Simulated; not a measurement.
```yaml
crystal:
  lattice:
    - [28.22083, 0.00000, 0.00000]
    - [13.52248, 19.95514, -1.01833]
    - [0.00000, 0.00000, 4.07333]
  atoms:
    - { symbol: Ge, position: [0.10900, 0.00777, 0.38472] }
    - { symbol: Ge, position: [0.05484, 0.13271, 0.47549] }
    - { symbol: Ge, position: [0.11846, 0.17449, 0.48591] }
    - { symbol: Ge, position: [0.06032, 0.29949, 0.54031] }
    - { symbol: Ge, position: [0.98476, 0.01072, 0.82130] }
    - { symbol: Ge, position: [0.93116, 0.13328, 0.99770] }
    - { symbol: Ge, position: [0.99392, 0.17528, 0.99218] }
    - { symbol: Ge, position: [0.93589, 0.29964, 0.04717] }
    - { symbol: Ge, position: [0.99906, 0.34159, 0.05260] }
    - { symbol: Ge, position: [0.93986, 0.46661, 0.09398] }
    - { symbol: Ge, position: [0.87486, 0.34078, 0.56147] }
    - { symbol: Ge, position: [0.81597, 0.46483, 0.60502] }
    - { symbol: Ge, position: [0.35532, 0.00669, 0.37328] }
    - { symbol: Ge, position: [0.30664, 0.13082, 0.48737] }
    - { symbol: Ge, position: [0.37378, 0.16834, 0.58462] }
    - { symbol: Ge, position: [0.31279, 0.29495, 0.60076] }
    - { symbol: Ge, position: [0.23207, 0.00661, 0.87512] }
    - { symbol: Ge, position: [0.17974, 0.13163, 0.97180] }
    - { symbol: Ge, position: [0.24446, 0.17280, 0.99799] }
    - { symbol: Ge, position: [0.18578, 0.29825, 0.05143] }
    - { symbol: Ge, position: [0.25049, 0.33848, 0.10427] }
    - { symbol: Ge, position: [0.19023, 0.46482, 0.12641] }
    - { symbol: Ge, position: [0.12414, 0.34092, 0.56131] }
    - { symbol: Ge, position: [0.06469, 0.46653, 0.59977] }
    - { symbol: Ge, position: [0.12820, 0.50833, 0.63243] }
    - { symbol: Ge, position: [0.06781, 0.63468, 0.65432] }
    - { symbol: Ge, position: [0.13135, 0.67679, 0.69290] }
    - { symbol: Ge, position: [0.07131, 0.80312, 0.72949] }
    - { symbol: Ge, position: [0.00312, 0.50869, 0.10892] }
    - { symbol: Ge, position: [0.94295, 0.63420, 0.13582] }
    - { symbol: Ge, position: [0.00557, 0.67760, 0.15952] }
    - { symbol: Ge, position: [0.94456, 0.80385, 0.17551] }
    - { symbol: Ge, position: [0.00883, 0.84575, 0.23489] }
    - { symbol: Ge, position: [0.95005, 0.97266, 0.27359] }
    - { symbol: Ge, position: [0.88157, 0.84351, 0.67547] }
    - { symbol: Ge, position: [0.81406, 0.96776, 0.64472] }
    - { symbol: Ge, position: [0.62981, 0.00606, 0.64918] }
    - { symbol: Ge, position: [0.56251, 0.13030, 0.61352] }
    - { symbol: Ge, position: [0.62462, 0.17317, 0.62235] }
    - { symbol: Ge, position: [0.56277, 0.29777, 0.62870] }
    - { symbol: Ge, position: [0.50601, 0.00551, 0.14481] }
    - { symbol: Ge, position: [0.43686, 0.12907, 0.08982] }
    - { symbol: Ge, position: [0.49998, 0.17148, 0.11538] }
    - { symbol: Ge, position: [0.43796, 0.29668, 0.12284] }
    - { symbol: Ge, position: [0.50114, 0.33865, 0.13686] }
    - { symbol: Ge, position: [0.44075, 0.46343, 0.15984] }
    - { symbol: Ge, position: [0.37588, 0.33792, 0.62855] }
    - { symbol: Ge, position: [0.31533, 0.46393, 0.64940] }
    - { symbol: Ge, position: [0.37928, 0.50517, 0.66958] }
    - { symbol: Ge, position: [0.31981, 0.63043, 0.70486] }
    - { symbol: Ge, position: [0.38368, 0.67163, 0.71563] }
    - { symbol: Ge, position: [0.32545, 0.79656, 0.76449] }
    - { symbol: Ge, position: [0.25343, 0.50700, 0.15690] }
    - { symbol: Ge, position: [0.19340, 0.63310, 0.18536] }
    - { symbol: Ge, position: [0.25840, 0.67290, 0.21557] }
    - { symbol: Ge, position: [0.20004, 0.79796, 0.26398] }
    - { symbol: Ge, position: [0.26451, 0.83890, 0.27921] }
    - { symbol: Ge, position: [0.21148, 0.96390, 0.35888] }
    - { symbol: Ge, position: [0.13859, 0.84112, 0.77600] }
    - { symbol: Ge, position: [0.08753, 0.96586, 0.86728] }
    - { symbol: Ge, position: [0.87423, 0.01247, 0.72046] }
    - { symbol: Ge, position: [0.80912, 0.13313, 0.58774] }
    - { symbol: Ge, position: [0.86974, 0.17706, 0.52041] }
    - { symbol: Ge, position: [0.81063, 0.30077, 0.56544] }
    - { symbol: Ge, position: [0.75244, 0.00801, 0.14641] }
    - { symbol: Ge, position: [0.68639, 0.13233, 0.11640] }
    - { symbol: Ge, position: [0.74759, 0.17592, 0.09746] }
    - { symbol: Ge, position: [0.68646, 0.29989, 0.11605] }
    - { symbol: Ge, position: [0.74960, 0.34117, 0.08231] }
    - { symbol: Ge, position: [0.69038, 0.46495, 0.12660] }
    - { symbol: Ge, position: [0.62529, 0.34027, 0.62691] }
    - { symbol: Ge, position: [0.56536, 0.46437, 0.65334] }
    - { symbol: Ge, position: [0.62929, 0.50491, 0.64128] }
    - { symbol: Ge, position: [0.57026, 0.62866, 0.68385] }
    - { symbol: Ge, position: [0.63529, 0.66751, 0.66854] }
    - { symbol: Ge, position: [0.57570, 0.79113, 0.69660] }
    - { symbol: Ge, position: [0.50413, 0.50486, 0.16494] }
    - { symbol: Ge, position: [0.44480, 0.62912, 0.20262] }
    - { symbol: Ge, position: [0.50916, 0.66877, 0.19911] }
    - { symbol: Ge, position: [0.44994, 0.79255, 0.24867] }
    - { symbol: Ge, position: [0.51491, 0.83009, 0.21126] }
    - { symbol: Ge, position: [0.45732, 0.95162, 0.26959] }
    - { symbol: Ge, position: [0.38950, 0.83733, 0.76781] }
    - { symbol: Ge, position: [0.33493, 0.96266, 0.85504] }
    - { symbol: Ge, position: [0.87855, 0.50739, 0.60495] }
    - { symbol: Ge, position: [0.81855, 0.63210, 0.63374] }
    - { symbol: Ge, position: [0.88121, 0.67467, 0.64344] }
    - { symbol: Ge, position: [0.81977, 0.79962, 0.65552] }
    - { symbol: Ge, position: [0.75502, 0.50457, 0.11824] }
    - { symbol: Ge, position: [0.69594, 0.62830, 0.15520] }
    - { symbol: Ge, position: [0.75717, 0.67243, 0.14364] }
    - { symbol: Ge, position: [0.69578, 0.79722, 0.15740] }
    - { symbol: Ge, position: [0.75774, 0.84024, 0.16085] }
    - { symbol: Ge, position: [0.69142, 0.96462, 0.14528] }
    - { symbol: Ge, position: [0.63421, 0.83792, 0.66564] }
    - { symbol: Ge, position: [0.56873, 0.96243, 0.64225] }
```

Relaxed with PBE.

Task: Which line defects does this cell hold, and where do they run?

Result: Ge (diamond structure), 30 degree partial dipole on the glide set: two lines along the third cell vector, Burgers vector (1.18, 0.00, 2.04) Å and its opposite, glide plane {111}, near (x, y) = (12, 1) Å and (27, 1) Å.
